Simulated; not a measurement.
Output of an unnamed-code run (abridged):

```
WARN the atoms were moved onto the symmetric positions of the space group found under crystal.symmetry.tolerance 1.0e-5 (fractional …
WARN dft: RAYON_NUM_THREADS=1 ignored (pool sized by the plan → 1); use --threads N
Pseudopotentials: kind: paw
Pseudopotential: V, paw, valence charge 13
Pseudopotential: I, paw, valence charge 17
Crystal: 3 atoms, lattice volume = 105.413 Å³
Basis set: ecut = 420.4159175005146 eV, 2027 PW (Γ), exchange–correlation on 60×60×96 points (8 copies of the dense FFT grid, shifted against one another)
Bands: 30, of which v1, the nominal top of the filled ones, is band 24 counted from 1 (23 counted from 0)
Symmetry: 6 space group operations
Space group: P3m1 (ITA 156), of the structure as read, at distance tolerance 4.7e-5 Å
Magnetic group: BNS 156.49 (UNI 1279), of the structure as read, at distance tolerance 4.7e-5 Å
k-points: 28 of 196 (time reversal used)
PAW frozen core: V, regenerated for the run's functional, and the local potential with it
PAW frozen core: I, regenerated for the run's functional, and the local potential with it
Initial density: superposition of atomic densities (chi_scale 0.1, normalization cell, long waves kept (reshape's long-wave potential 0.09 eV rms))
Starting moments: Σ|m| = 2 μB on 1 of 3 sites
Initial wavefunctions: pseudopotential atomic-orbital guess
Eigensolver: davidson
Functional: x = pbesol(κ = 0.804, μ = 0.12345679012345678), c = pbesol(β = 0.046)
SCF iter   1: F=—  HF=-17751.631543 eV  |F-HF|=—  |Δ(HF+E_count)|=         —  Δρ=7.10e-2 (↑7.10e-2 ↓1.66e-2)  dr2=1.17e1  dr2_m=1.39e0  M=3.000 μB ∫|m|=3.465 μB  β_m=0.30  ethr=3.10e-3  ⟨swp⟩=6.9  Hψ=7388  notcnv=0
Mixer restart at iter 1: flushing history
all-band conjugate gradients solve this SCF's bands
preconditioner: auto → Resta (q_TF=auto, 2.385 Å⁻¹)
spin=Collinear: Resta preconditioning applied to the charge; magnetization (m = ρ↑ − ρ↓) channel mixes plain (no charge-response kernel on spin).
SCF iter   2: F=—  HF=-17751.359063 eV  |F-HF|=—  |Δ(HF+E_count)|=   2.72e-1  Δρ=3.31e-2 (↑3.31e-2 ↓1.27e-2)  dr2=2.77e0  dr2_m=3.79e-1  M=3.000 μB ∫|m|=3.298 μB  β_m=0.42  ethr=3.10e-3  ⟨swp⟩=3.4  Hψ=3394  notcnv=0  defer=75
SCF iter   3: F=—  HF=-17751.078624 eV  |F-HF|=—  |Δ(HF+E_count)|=   2.80e-1  Δρ=1.01e-2 (↑1.01e-2 ↓5.52e-3)  dr2=2.03e-1  dr2_m=3.38e-2  M=3.000 μB ∫|m|=3.259 μB  β_m=0.55  ethr=3.10e-3  ⟨swp⟩=3.2  Hψ=2725  notcnv=0  defer=75
SCF iter   4: F=—  HF=-17751.031656 eV  |F-HF|=—  |Δ(HF+E_count)|=   4.70e-2  Δρ=3.05e-3 (↑3.05e-3 ↓1.47e-3)  dr2=2.19e-2  dr2_m=1.09e-3  M=3.000 μB ∫|m|=3.264 μB  β_m=0.77  ethr=4.32e-4  ⟨swp⟩=3.5  Hψ=2967  notcnv=0  defer=73
SCF iter   5: F=—  HF=-17751.043103 eV  |F-HF|=—  |Δ(HF+E_count)|=   1.14e-2  Δρ=5.05e-4 (↑5.05e-4 ↓3.86e-4)  dr2=1.16e-3  dr2_m=4.60e-5  M=3.000 μB ∫|m|=3.275 μB  β_m=0.84  ethr=4.66e-5  ⟨swp⟩=2.9  Hψ=2802  notcnv=0  defer=67
SCF iter   6: F=—  HF=-17751.043689 eV  |F-HF|=—  |Δ(HF+E_count)|=   5.86e-4  Δρ=4.39e-4 (↑4.39e-4 ↓1.68e-4)  dr2=6.72e-4  dr2_m=2.44e-5  M=3.000 μB ∫|m|=3.278 μB  β_m=0.92  ethr=2.48e-6  ⟨swp⟩=2.0  Hψ=2237  notcnv=0  defer=66
SCF iter   7: F=—  HF=-17751.043924 eV  |F-HF|=—  |Δ(HF+E_count)|=   2.35e-4  Δρ=8.05e-5 (↑8.05e-5 ↓5.83e-5)  dr2=2.63e-5  dr2_m=1.38e-6  M=3.000 μB ∫|m|=3.276 μB  β_m=0.96  ethr=1.43e-6  ⟨swp⟩=2.0  Hψ=2206  notcnv=0  defer=66
SCF iter   8: F=—  HF=-17751.043981 eV  |F-HF|=—  |Δ(HF+E_count)|=   5.69e-5  Δρ=2.00e-5 (↑1.88e-5 ↓2.00e-5)  dr2=2.24e-6  dr2_m=5.66e-9  M=3.000 μB ∫|m|=3.276 μB  β_m=0.92  ethr=5.60e-8  ⟨swp⟩=2.5  Hψ=2939  notcnv=0  defer=66
SCF iter   9: F=—  HF=-17751.043984 eV  |F-HF|=—  |Δ(HF+E_count)|=   2.96e-6  Δρ=6.51e-6 (↑6.07e-6 ↓6.51e-6)  dr2=2.89e-7  dr2_m=3.28e-9  M=3.000 μB ∫|m|=3.276 μB  β_m=0.96  ethr=4.77e-9  ⟨swp⟩=2.0  Hψ=2928  notcnv=0  defer=66
SCF iter  10: F=-17751.043984 eV  HF=-17751.043984 eV  |F-HF|=4.40e-8  |Δ(HF+E_count)|=   8.11e-7  Δρ=3.21e-6 (↑3.21e-6 ↓2.51e-6)  dr2=4.80e-8  dr2_m=2.50e-10  M=3.000 μB ∫|m|=3.276 μB  ethr=2.13e-10  ⟨swp⟩=8.8  Hψ=8777  notcnv=0
SCF 1 converged in 10 iterations: F = -17751.043984 eV  dr2 = 4.80e-8
SCF converged after 10 iterations
Magnetization: 3.0000 μB (25.0000 up, 22.0000 down)
Absolute magnetization: 3.2789 μB (∫|ρ↑−ρ↓|, with the PAW one-centre terms)
Spin contamination: 0.0349 ħ² per cell (⟨S²⟩ above its minimum at these occupations)
Per-site moments (μB) at R_I (Å): [(2.655961623074849, 1.171419513438693), (-0.0452127078042268, 1.1943411027262527), (-0.04563017756774384, 1.171419513438693)]
Free energy (F): -17751.043984 eV
Harris-Foulkes:  -17751.043984 eV  (|F-HF|=4.40e-8)
Internal energy: -17751.043969 eV  (E = F + TS)
E sigma→0 (E₀):  -17751.043977 eV
Entropy (-TS):   -0.000016 eV (-0.005 meV/atom)
Fermi energy:    7.436231 eV
--- Per-component energies (eV) ---
  E_band       = -1029.484070
  E_kinetic    = 710.911343
  E_local      = -6188.017455  (includes V_loc(G=0)·N_el)
  E_nonlocal   = -214.246819
  E_hartree    = 3059.020290
  E_xc         = -380.439577
  E_vxc        = -417.233408  (∫ρ·V_xc dr)
  E_paw        = -10564.688433  (= ΣΔE_a)
  E_vpaw       = -1038.929534  (= ΣTr[D̂ρ^β])
  E_aug_tail   = 0.000289  (compensation charges beyond the density's cutoff)
  E_ewald      = -4174.557570
  E_core_change = 0.973963  (= ΣΔE_core)
  E_smearing   = -0.000016  (= −TS)
  E_closure    = 0.000000  (closes the sum)
  Σ components = -17751.043984   (vs F -17751.043984, Δ=0.00e0)
--- Forces (eV/Å), atoms counted from 1 ---
  atom   1  V     -0.00000000     0.00000000    -0.24270940
  atom   2  I      0.00000000    -0.00000000     0.58009190
  atom   3  I     -0.00000000     0.00000000    -0.33738518
  max |Σ_I F_I| component: 2.69e-6 eV/Å
--- Stress (GPa, compression-positive) ---
       -2.732240      -0.000000      -0.000000
       -0.000000      -2.732240       0.000000
       -0.000000       0.000000      -2.502868
  P = ⅓ Tr σ = -2.6558 GPa (-26.558 kbar)
  The stress holds the Pulay correction. Without it, at fixed plane waves, as pw.x and ABINIT print it: P = -2.6790 GPa
--- Band table (eV; the first three rows and the last of 56) ---
  k-point 0 ↑: bands = ["-57.5373", "-38.6424", "-38.6424", "-38.6208", "-38.6208", "-38.6107", "-38.5006", "-38.5006", "-38.4883", "-38.4883", "-38.4820", "-31.5538", "-31.5258", "-31.5258", "-6.9987", "-6.2442", "1.7388", "3.7494", "3.7494", [...]
  k-point 1 ↑: bands = ["-57.5373", "-38.6424", "-38.6424", "-38.6208", "-38.6208", "-38.6107", "-38.5006", "-38.5006", "-38.4883", "-38.4883", "-38.4820", "-31.5539", "-31.5258", "-31.5258", "-6.9668", "-6.2897", "1.9645", "3.7600", "3.7600", [...]
  k-point 2 ↑: bands = ["-57.5373", "-38.6424", "-38.6424", "-38.6208", "-38.6208", "-38.6107", "-38.5006", "-38.5006", "-38.4883", "-38.4883", "-38.4820", "-31.5539", "-31.5258", "-31.5258", "-6.9303", "-6.3397", "2.2718", "3.7709", "3.7709", [...]
  k-point 27 ↓: bands = ["-55.0051", "-38.6542", "-38.6539", "-38.6308", "-38.6306", "-38.6198", "-38.5108", "-38.5105", "-38.4980", "-38.4979", "-38.4912", "-29.0506", "-29.0087", "-29.0061", "-6.2353", "-6.0619", "2.2211", "2.4881", "2.8604", [...]
```

The structure:

```xyz
3
Lattice="4.1287 0.0000 0.0000 -2.0644 3.5756 0.0000 0.0000 0.0000 7.1406" Properties=species:S:1:pos:R:3 pbc="T T T"
V      0.0000     0.0000     0.0500
I      2.0644     1.1919     5.5471
I      0.0000     2.3837     1.5935
```
Moments meant for the start (each program seeds them in its own way; μB, in the order of the atoms V I I): 2.0 0.0 0.0.

Q: Reconstruct the input of this run.

A: Other spellings and defaults could give the same log, and not every line can be read from it. The input that was run (DFT, PBEsol, plane waves, default PAW files made with PBE):

Unnamed-code input:
```yaml
crystal:
  lattice:
    - [4.12871900, 0.00000000, 0.00000000]
    - [-2.06436000, 3.57557600, 0.00000000]
    - [0.00000000, 0.00000000, 7.14059800]
  atoms:
    - { symbol: V, position: [0.00000000, 0.00000000, 0.00700200], spin: 2.0 }
    - { symbol: I, position: [0.66666700, 0.33333300, 0.77684000] }
    - { symbol: I, position: [0.33333300, 0.66666700, 0.22316000] }
basis:
  ecutwfc: 30.9 Ry
kpoints:
  mp_grid: { grid: [7, 7, 4] }
hamiltonian:
  xc: pbesol
  pseudopotentials: { kind: paw }
magnetization:
  spin_polarized: true
scf:
  occupations: { method: fermi_dirac, width: 0.0037 Ry }
output:
  forces: true
  eigenvalues: true
  stress: true
```

The starting cell comes from a database of computed structures (which also holds hypothetical and non-ambient phases and stackings), without a prior relaxation at this level. Its lattice was rescaled by up to half a per cent. One atom was moved a little off its site on purpose. Spin-orbit coupling is off. With one magnetic atom in the cell only a parallel order is possible. The unnamed code's pressure includes its estimate of the finite-basis (Pulay) stress.

The unnamed code is a first-principles code.
